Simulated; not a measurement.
A geometry from early in the relaxation of the (000-1) surface of wurtzite AlN, N-terminated, 2x2 with 3 NH2 on 4 top atoms (bottom of the slab: 3 H on 4 bottom sites).

Host crystal: wurtzite AlN, with a band gap (PBE, scalar-relativistic without spin-orbit coupling).

```
CELL_PARAMETERS angstrom
      6.26051     0.00000     0.00000
     -3.13025     5.42176     0.00000
      0.00000     0.00000    30.50000
ATOMIC_POSITIONS crystal
  Al 0.33045 0.16954 0.31538
  Al 0.83904 0.16952 0.31535
  Al 0.33047 0.66095 0.31535
  Al 0.83331 0.66669 0.32868
  N  0.16663 0.33338 0.33958
  N  0.66560 0.33114 0.33852
  N  0.16885 0.83440 0.33852
  N  0.66554 0.83445 0.33850
  Al 0.16667 0.33333 0.40110
  Al 0.66667 0.33333 0.40110
  Al 0.16667 0.83333 0.40110
  Al 0.66667 0.83333 0.40110
  N  0.33333 0.16667 0.42060
  N  0.83333 0.16667 0.42060
  N  0.33333 0.66667 0.42060
  N  0.83333 0.66667 0.42060
  Al 0.33269 0.16545 0.48270
  Al 0.83217 0.16437 0.48289
  Al 0.33347 0.66579 0.48292
  Al 0.83227 0.66582 0.48320
  N  0.16588 0.33167 0.50326
  N  0.66581 0.33179 0.50326
  N  0.16601 0.83225 0.50325
  N  0.66592 0.83178 0.50410
  Al 0.16404 0.33114 0.56526
  Al 0.66710 0.33120 0.56530
  Al 0.16425 0.82864 0.56529
  Al 0.66473 0.82939 0.56695
  N  0.33200 0.16400 0.58621
  N  0.83290 0.16587 0.58642
  N  0.32814 0.66161 0.58620
  N  0.83343 0.66159 0.58623
  Al 0.32569 0.15143 0.64785
  Al 0.81882 0.13768 0.64873
  Al 0.34131 0.66200 0.64878
  Al 0.82063 0.66201 0.64881
  N  0.16048 0.32182 0.66836
  N  0.66130 0.32181 0.66837
  N  0.15965 0.81933 0.66791
  N  0.65999 0.82008 0.66764
  H  0.33097 0.16903 0.26311
  H  0.83804 0.16905 0.26308
  H  0.33094 0.66196 0.26308
  N  0.16759 0.34044 0.71582
  H  0.30588 0.34978 0.73368
  H  0.05168 0.37851 0.73293
  N  0.67281 0.34037 0.71582
  H  0.82671 0.37824 0.73293
  H  0.54378 0.34950 0.73369
  N  0.17494 0.84981 0.71528
  H  0.32537 0.86938 0.73151
  H  0.04413 0.86939 0.73153
```

Slab: 52 atoms, 14.2 Å thick at the start with caps and adatoms; k 4x4x1, smearing 0.025 eV, dipole-corrected; one frame; no symmetry held; no spin, no spin-orbit, no U.

Task: Which of the free atoms feel forces over three tenths of the largest in PBE, and what are they? Held atoms (counted from 1): 9, 10, 11, 12, 13, 14, 15, 16.

Result: 

| atom | Fx (eV/Å) | Fy | Fz |
|---|---|---|---|
| N44 | -0.61 | -0.42 | 0.67 |
| N47 | 0.61 | -0.42 | 0.66 |
| H46 | 0.61 | 0.24 | -0.54 |
| H48 | -0.60 | 0.23 | -0.54 |
| N50 | 0.00 | -0.07 | 0.81 |
| H51 | -0.10 | 0.11 | -0.38 |
| H52 | 0.10 | 0.11 | -0.38 |
